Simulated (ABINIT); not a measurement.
Input and output of a self-consistent single point for Re2C (P6_3/mmc, 6 atoms in the cell) (ABINIT).

Method of the run: LDA (PW92), PAW (JTH v2.0 LDA PAW) (plane waves; ABINIT).

The change in words: lattice scaled by 0.985; ecut: 21 Ha → 13 Ha; pawecutdg: 42 Ha → 26 Ha. Reference geometry:
```
CELL_PARAMETERS angstrom
      2.88718     0.00000     0.00000
     -1.44359     2.50037     0.00000
      0.00000     0.00000     9.97135
ATOMIC_POSITIONS crystal
  Re 0.33333 0.66667 0.60835
  Re 0.66667 0.33333 0.39165
  Re 0.66667 0.33333 0.10835
  Re 0.33333 0.66667 0.89165
  C  0.33333 0.66667 0.25000
  C  0.66667 0.33333 0.75000
```

Reference input (self-consistent single point, DFT, LDA (PW92), plane waves, PAW (JTH v2.0 LDA PAW)): pseudos = [Re.LDA_PW-JTH.xml, C.LDA_PW-JTH.xml]; ecut = 21 Ha; pawecutdg = 42 Ha; pawxcdev = 0; occopt = 3; tsmear = 0.00367493 Ha; ngkpt = 7 7 2; nshiftk = 1; shiftk = 0 0 0; potentials = JTH v2.0 LDA PAW; nband = 43; kptopt = 1. This run's input differs from it in these lines:

```diff
@@ -3,6 +3,6 @@
 pseudos "Re.LDA_PW-JTH.xml, C.LDA_PW-JTH.xml"
-acell 5.4559853344 5.4559853344 18.8431224825
+acell 5.3741448879 5.3741448879 18.5604761461
 rprim
-         1.0000000000    0.0000000784    0.0000000000
-        -0.5000000679    0.8660253646    0.0000000000
+         1.0000000000    0.0000000877    0.0000000000
+        -0.5000000759    0.8660253599    0.0000000000
          0.0000000000    0.0000000000    1.0000000000
@@ -13,11 +13,11 @@
 xcart
-        -0.0000001307    1.6669159411    6.0660713808
-         1.4435914856    0.8334580837    3.9052796191
-         1.4435914856    0.8334580837    1.0803958808
-        -0.0000001307    1.6669159411    8.8909551192
-        -0.0000001307    1.6669159411    2.4928377500
-         1.4435914856    0.8334580837    7.4785132500
+        -0.0000001440    1.6419119984    5.9750804714
+         1.4219374294    0.8209561239    3.8467005287
+         1.4219374294    0.8209561239    1.0641899714
+        -0.0000001440    1.6419119984    8.7575910287
+        -0.0000001440    1.6419119984    2.4554452500
+         1.4219374294    0.8209561239    7.3663357500
       Angstrom
-ecut 21 Ha
-pawecutdg 42 Ha
+ecut 13 Ha
+pawecutdg 26 Ha
 pawxcdev 0
```

The program printed (abridged):

```
--- !BeginCycle
solver: {iscf: 17, nstep: 50, nline: 4, wfoptalg: 10, }
tolerances: {tolvrs: 1.00E-12, }
...

     iter   Etot(hartree)      deltaE(h)  residm     nres2
 ETOT  1  -331.81445293167    -3.318E+02 1.995E+00 2.087E+01
 ETOT  2  -333.79945807820    -1.985E+00 2.509E-02 6.760E+00
 ETOT  3  -333.77879841433     2.066E-02 3.603E-03 7.732E-01
 ETOT  4  -333.77909183420    -2.934E-04 1.035E-03 1.642E-01
 ETOT  5  -333.77864037261     4.515E-04 4.870E-04 1.968E-03
   [... 4 lines left out ...]
 ETOT 10  -333.77865257542    -5.201E-11 5.849E-05 9.066E-10
 ETOT 11  -333.77865257541     3.809E-12 2.184E-05 7.460E-11
 ETOT 12  -333.77865257541    -6.821E-13 3.160E-05 2.950E-12
 ETOT 13  -333.77865257541     1.137E-12 1.135E-05 1.121E-13
 At SCF step   13       nres2   =  1.12E-13 < tolvrs=  1.00E-12 =>converged.

 Cartesian components of stress tensor (hartree/bohr^3)
  sigma(1 1)=  5.47410536E-04  sigma(3 2)=  0.00000000E+00
  sigma(2 2)=  5.47410541E-04  sigma(3 1)=  0.00000000E+00
  sigma(3 3)=  5.36507049E-04  sigma(2 1)= -3.71281517E-12

 ----iterations are completed or convergence reached----

 reduced coordinates (array xred) for    6 atoms
       0.333333335506      0.666666668874      0.608350001565
       0.666666668840      0.333333335541      0.391650002803
       0.666666668840      0.333333335541      0.108350001565
       0.333333335506      0.666666668874      0.891650002803
       0.333333335506      0.666666668874      0.250000002184
       0.666666668840      0.333333335541      0.750000002184
 cartesian forces (eV/Angstrom) at end:
   [... lines left out ...]
 Fermi (or HOMO) energy (hartree) =   0.39680   Average Vxc (hartree)=  -0.53564
   [... lines left out ...]
'-kT*entropy'       : -1.74473686765910E-03
total_energy        : -3.33778652563508E+02
total_energy_eV     : -9.08257903917918E+03
...

-Cartesian components of stress tensor (GPa)         [Pressure= -1.5998E+01 GPa]
- sigma(1 1)=  1.61053713E+01  sigma(3 2)=  0.00000000E+00
- sigma(2 2)=  1.61053714E+01  sigma(3 1)=  0.00000000E+00
- sigma(3 3)=  1.57845797E+01  sigma(2 1)= -1.09234775E-07

 Calculation completed.
```

The run converged in 13 iterations. Against the reference run the free energy goes up by 113 meV/atom, the pressure goes from -26.02 to -16.00 GPa and the largest force goes from 0.041 to 0.101 eV/Å. The rise in energy comes from the smaller basis, not from the compression: the reference cell is under tension, so shrinking it slightly at a fixed, converged cutoff would lower the energy. The pressure at 13 Ha also carries a basis-set error, so its change isn't the effect of the volume alone.

The starting cell comes from a database of computed structures (which also holds hypothetical and non-ambient phases and stackings), without a prior relaxation at this level. Its lattice was rescaled by a random factor within 2.5 % of one. For this run, on top of that: lattice scaled by 0.985. Spin polarisation is off.

Cost on one core of a shared machine: roughly 60 s.
